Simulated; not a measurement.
## Phonon-limited transport in NbC (P6_3/mmc)

Here is the system:

```yaml
crystal:
  lattice:
    - [3.09377, 0.00000, 0.00000]
    - [-1.54689, 2.67929, 0.00000]
    - [0.00000, 0.00000, 5.30140]
  atoms:
    - { symbol: Nb, position: [0.66667, 0.33333, 0.75000] }
    - { symbol: Nb, position: [0.33333, 0.66667, 0.25000] }
    - { symbol: C, position: [0.00000, 0.00000, 0.00000] }
    - { symbol: C, position: [0.00000, 0.00000, 0.50000] }
```

These are PBEsol, DFPT electron-phonon coupling, linearised Boltzmann equation (plane waves, PAW, scalar-relativistic) values and carry that method's errors. Geometry: relaxed with this functional, without spin-orbit coupling.

```yaml
resistivity at 300 K: 50 (x), 50 (y), 19.3 (z) μΩ·cm
resistivity at 77 K: 4.0 (x), 4.0 (y), 1.59 (z) μΩ·cm
electron mean free path at 300 K (weighted by the current that each state carries): 3.5 (x), 3.5 (y), 3.3 (z) nm
density of states at the Fermi level: 0.92 states/(eV·spin·cell)
```

A metal at this level (no band gap). Only scattering by harmonic phonons is included (no impurities, grain boundaries, electron-electron scattering or thermal expansion). Spin-orbit coupling is left out. The squared frequency of the phonon mode least converged on the k mesh is uncertain by about 13 %. Halving the electron mesh (32x32x16) moves the resistivity by up to 13 % at 300 K, the mean free path by up to 4 %. Smearing 0.20 eV; phonons on a 5x5x3 q mesh, which this run doesn't test and which matters most at low temperature.

NbC (P6_3/mmc) is not the form stable at room temperature and pressure; it is a metastable, high-pressure, high- or low-temperature or hypothetical form.
